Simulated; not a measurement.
The reference is Al in the fcc (Cu type) structure (space group Fm-3m, No. 225; a = 4.041 Å; relaxed with 0.1 eV smearing).

Structures relaxed with PBE, scalar-relativistic without spin-orbit coupling.

Base:

Simulated powder pattern, Cu Kα1, λ = 1.54056 Å (kinematic, ideal powder, no thermal factors, no anomalous dispersion; the 14 strongest lines at most, above 2 %, up to 2θ = 90°):

```
2θ (°)  I/Imax (%)    hkl
------  ----------  -----
38.55          100  (111)
44.82           48  (200)
65.25           31  (220)
78.42           36  (311)
82.64           10  (222)
```

The change: an isotropic linear strain of −2.50 %, atoms relaxed at fixed cell.

Question: Where do the lines fall after the change?

Answer: 
Simulated powder pattern, Cu Kα1, λ = 1.54056 Å (kinematic, ideal powder, no thermal factors, no anomalous dispersion; the 14 strongest lines at most, above 2 %, up to 2θ = 90°):

```csv
2θ (°),I/Imax (%),hkl
39.58,100,(111)
46.03,48,(200)
67.14,30,(220)
80.84,35,(311)
85.25,10,(222)
```

The indices refer to the base's conventional cell; one index is shown for lines that coincide.

Whether these cells are dynamically stable was not tested.
